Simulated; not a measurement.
Sensitivity of a calculation on a (110) slab of CdSe (cut from a parent of space group no. 186; 12 atoms in the cell) to its settings

```xyz
12
Lattice="7.0934 0.0000 0.0000 0.0000 7.5314 0.0000 0.0000 0.0000 20.3461" Properties=species:S:1:pos:R:3 pbc="T T T"
Cd     3.5470     3.1381     8.0000
Cd     0.0004     0.6276     8.0000
Cd     3.5470     6.9038    10.1730
Cd     0.0004     4.3933    10.1730
Cd     3.5470     3.1381    12.3461
Cd     0.0004     0.6276    12.3461
Se     0.8802     3.1381     8.0000
Se     4.4269     0.6276     8.0000
Se     0.8802     6.9038    10.1730
Se     4.4269     4.3933    10.1730
Se     0.8802     3.1381    12.3461
Se     4.4269     0.6276    12.3461
```

Base run A: PBE, PAW files, self-consistent single point.

Its settings: basis.ecutwfc = 420 eV; kpoints.mp_grid.grid = 4 4 1; hamiltonian.xc = pbe; hamiltonian.pseudopotentials = {kind: paw} (the program's default PAW files); scf.occupations.method = methfessel_paxton; scf.occupations.width = 0.1 eV; efield.axis = 3; efield.dipole_correction = true.

The starting cell comes from a database of computed structures (which also holds hypothetical and non-ambient phases and stackings), without a prior relaxation at this level. The slab is cut from that crystal, and its faces are unrelaxed. Its lattice was rescaled in the plane by a random factor within 2.5 % of one. Spin polarisation is off, though cut faces can carry moments; a gap of a slab can lie between surface states. In the base run, forces exceed 1 eV/Å.

ΔF is the free energy per atom less that of run A. A dash stands where there is no value to compare (another energy zero or no entropy term, no result, no spin, no clean gap, or a mesh too coarse for one). Absolute energies have different zeros for different potentials, functionals, Hubbard and dispersion terms and are not compared across them.

Run A gave: largest force (eV/Å) 1.079; gap on the mesh (eV) 0.708; k-points 9; valence electrons 216.

Runs:
- B: hamiltonian.xc: pbe → pbesol [PBEsol]
- C: 1 x 2 x 1 supercell, mesh divided to match; kpoints.mp_grid.grid: 4 4 1 → 4 2 1
- D: vacuum of 10 angstrom (first run: 16 Å)
- E: crystal.symmetry.detect: default → false
- F: kpoints.mp_grid.grid: 4 4 1 → 12 11 1
- G: scf.mixing.algorithm: default (the program chose MSR1) → broyden; scf.mixing.beta: default → 0.9
- H: scf.mixing.preconditioner: default (the program chose Resta) → kerker; scf.mixing.q_tf: default → 0.2

What does run B change against A?

The largest force goes from 1.079 to 1.308 eV/Å and the gap on the mesh goes from 0.708 to 0.676 eV.

```json
[
 {"run": "A", "ΔF (meV/atom)": "0.00", "largest force (eV/Å)": "1.079", "gap on the mesh (eV)": "0.708", "k-points": "9", "valence electrons": "216"},
 {"run": "B", "ΔF (meV/atom)": "–", "largest force (eV/Å)": "1.308", "gap on the mesh (eV)": "0.676", "k-points": "9", "valence electrons": "216"},
 {"run": "C", "ΔF (meV/atom)": "0.00", "largest force (eV/Å)": "1.079", "gap on the mesh (eV)": "0.708", "k-points": "6", "valence electrons": "432"},
 {"run": "D", "ΔF (meV/atom)": "0.07", "largest force (eV/Å)": "1.079", "gap on the mesh (eV)": "0.706", "k-points": "9", "valence electrons": "216"},
 {"run": "E", "ΔF (meV/atom)": "0.00", "largest force (eV/Å)": "1.079", "gap on the mesh (eV)": "0.708", "k-points": "10", "valence electrons": "216"},
 {"run": "F", "ΔF (meV/atom)": "-0.18", "largest force (eV/Å)": "1.078", "gap on the mesh (eV)": "0.708", "k-points": "42", "valence electrons": "216"},
 {"run": "G", "ΔF (meV/atom)": "0.00", "largest force (eV/Å)": "1.079", "gap on the mesh (eV)": "0.708", "k-points": "9", "valence electrons": "216"},
 {"run": "H", "ΔF (meV/atom)": "0.00", "largest force (eV/Å)": "1.079", "gap on the mesh (eV)": "0.708", "k-points": "9", "valence electrons": "216"}
]
```

Keys are those of the program.
